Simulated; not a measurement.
The starting structures come from a database of crystals and need not be the phases stable at ambient conditions.

 Where the default PAW files enter, the runs use the earlier of the program's two default sets.

Tunnelling through a barrier is set by its complex band structure: the current falls as exp(−2κd) with the smallest κ.

Data:

```xyz
6
Lattice="3.6687 0.0000 0.0000 0.0000 11.6468 0.0000 1.8344 0.0000 3.1772" Properties=species:S:1:pos:R:3 pbc="T T T"
Sn     1.8344     4.3666     1.0591
Sn     3.6687    10.1900     2.1181
S      3.6687     2.8891     2.1181
S      1.8344     8.7125     1.0591
S      0.0000    11.6703     0.0000
S      0.0000     5.8469     0.0000
```

Space group of this cell: P6_3mc. The cell was relaxed by PBE-D3(BJ); by PBEsol its mean pressure is -0.7 GPa.

Transport runs along the normal of the first two printed cell vectors, the (100) plane of the conventional cell.

The gap is the functional's own, uncorrected, and κ follows it; spin-orbit coupling is left out. Mid-gap values are interpolated between the computed energies.

Question: Predict the band gap and the smallest decay constant κ at mid-gap from PBEsol.

Answer: Gap 0.98 eV on a 10×4×10 mesh; κ = 0.162 1/Å, at the zone centre.
